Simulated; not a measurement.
Step 1 of the relaxation of Ni on the W site in monolayer 1H WS2, charge 0: positions (Å) and forces (eV/Å). Calculation: PBE, PAW (plane waves to 420 eV). 3×3×1 Γ-centred k-points, no spin polarisation. The relaxation began from host sites, with small random moves.

```
48
Lattice="12.7496 0.0000 0.0000 -6.3748 11.0415 0.0000 0.0000 0.0000 20.0000" Properties=species:S:1:pos:R:3:forces:R:3 pbc="T T T"
Ni     0.0382     1.7962    10.0142   -0.0044   -0.3847    0.2694
S      1.5358     0.9347    11.5774    0.1078   -0.3934   -0.9614
S      1.6467     0.9459     8.4402   -0.6604   -0.4190    0.0184
W     -1.5356     4.5987    10.0148   -1.2475    0.6581   -0.8400
S     -0.0393     3.6789    11.5259    0.9716   -0.0843    0.4995
S     -0.0365     3.7281     8.4279    0.5337    0.2486   -0.0447
W     -3.1823     7.3544     9.9966   -0.1759    0.0683    0.1731
S     -1.5867     6.4462    11.5730   -0.0635    0.0315    0.1631
S     -1.5971     6.4400     8.4371    0.1243    0.0261   -0.0107
W     -4.8070    10.0674    10.0048    1.0677    1.3000    0.4282
S     -3.1789     9.2034    11.5690   -0.0494   -0.1582   -0.0048
S     -3.1917     9.1963     8.4350    0.0114   -0.0267   -0.1948
W      3.1530     1.8660     9.9581    0.9702   -0.8969    0.9437
S      4.7768     0.9210    11.5633   -0.2468    0.1030   -0.1864
S      4.7769     0.9177     8.4364    0.0991    0.0503   -0.0411
W      1.6233     4.6076    10.0517   -1.1384    0.1861   -1.0057
S      3.1816     3.6807    11.5643    0.1985   -0.1504    0.4800
S      3.1880     3.6777     8.4374   -0.1467    0.4041   -0.2750
W     -0.0015     7.3573    10.0081    0.1324    0.1872   -0.2865
S      1.5963     6.4450    11.5636    0.0494    0.2291    0.4145
S      1.5968     6.4475     8.4341   -0.0820   -0.2428    0.0568
W     -1.5951    10.1133     9.9962    0.0366    0.0824    0.0940
S      0.0062     9.2023    11.5647   -0.0859    0.0046    0.1808
S      0.0069     9.1962     8.4318   -0.0594    0.0033   -0.0791
W      6.3836     1.8408     9.9980   -0.2169    0.1153    0.0827
S      7.9647     0.9127    11.5745   -0.2204   -0.0373    0.2215
S      7.9772     0.9209     8.4311    0.0502    0.0829    0.0874
W      4.7773     4.6056    10.0064    0.0210   -0.1962   -0.1076
S      6.3762     3.6894    11.5713   -0.0761   -0.1646    0.0843
S      6.3668     3.6838     8.4312    0.0328   -0.0449   -0.0263
W      3.1826     7.3537     9.9979    0.2018    0.3142    0.1476
S      4.7805     6.4466    11.5642   -0.0478   -0.0285    0.2310
S      4.7772     6.4446     8.4360    0.0202   -0.0705   -0.1340
W      1.5898    10.1289    10.0031    0.1582   -0.1361   -0.0244
S      3.1862     9.2045    11.5795    0.2733    0.1093   -0.3741
S      3.1927     9.1980     8.4353   -0.0840   -0.0020   -0.0170
W      9.5411     1.8516    10.0550    0.5384   -0.9206   -0.2896
S     11.1756     0.8940    11.6215   -0.6838    0.2346   -0.6087
S     11.1556     0.9291     8.4882    0.0746    0.0339    0.0001
W      7.9620     4.5961    10.0044    0.1799    0.3045   -0.1428
S      9.5547     3.6837    11.5750    0.2017    0.1471    0.2091
S      9.5536     3.6808     8.4316    0.3293   -0.1180    0.4123
W      6.3746     7.3542    10.0059    0.0108    0.2748   -0.0766
S      7.9755     6.4445    11.5755   -0.0072   -0.0993   -0.0226
S      7.9616     6.4454     8.4253    0.0964   -0.1604    0.0703
W      4.8220    10.1192     9.9562   -1.2001   -0.0638    0.9695
S      6.3817     9.1967    11.5749   -0.2333   -0.1305    0.0586
S      6.3658     9.2012     8.4292    0.2389   -0.2702   -0.5423
```

The cell's energy here lies 1.34 eV above the relaxed end, reached after 12 steps.
